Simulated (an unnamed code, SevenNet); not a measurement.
## L1₀ (CuAu-type) CoPt: properties by level of theory

Reference values: lattice constant a 2.694 Å (measured, temperature not stated, no zero-point or thermal correction, P4/mmm two-atom cell, a_fct/√2; as tabulated in Karoui et al. (2013), arXiv:1204.5845); lattice parameter c 3.707 Å (measured, temperature not stated, no zero-point or thermal correction; as tabulated in Karoui et al. (2013), arXiv:1204.5845).

```csv
level (code),equilibrium lattice constant a (Å),c axis length (Å)
SevenNet-0,2.702,?
SevenNet-l3i5,?,3.728
PBEsol-D3(BJ) (unnamed code),?,?
```

Question: Complete the blanks.

Answer: 
- SevenNet-0, c axis length (Å): 3.720
- SevenNet-l3i5, equilibrium lattice constant a (Å): 2.699
- PBEsol-D3(BJ) (unnamed code), equilibrium lattice constant a (Å): 2.636
- PBEsol-D3(BJ) (unnamed code), c axis length (Å): 3.624

Differences from the reference values (errors of the level alone only where the reference is corrected to a static lattice):

```tsv
level	lattice constant a (%)	lattice parameter c (%)
SevenNet-0	+0.30	+0.35
SevenNet-l3i5	+0.19	+0.57
PBEsol-D3(BJ)	-2.15	-2.24
```

Nearest: lattice constant a, not ranked (reference at room or unstated temperature); lattice parameter c, not ranked (reference at room or unstated temperature).

Machine-learned potentials (SevenNet-0, SevenNet-l3i5) are trained on DFT data: a solid inside that data is no test of them.

The unnamed code's density-functional and Hartree–Fock values are scalar-relativistic unless marked +SOC, with PAW data made under PBE.

Spin-polarised runs: PBEsol-D3(BJ) (parallel moments).

Differences are worked out from the printed values.

The computed numbers hold no vibrational or temperature effects.
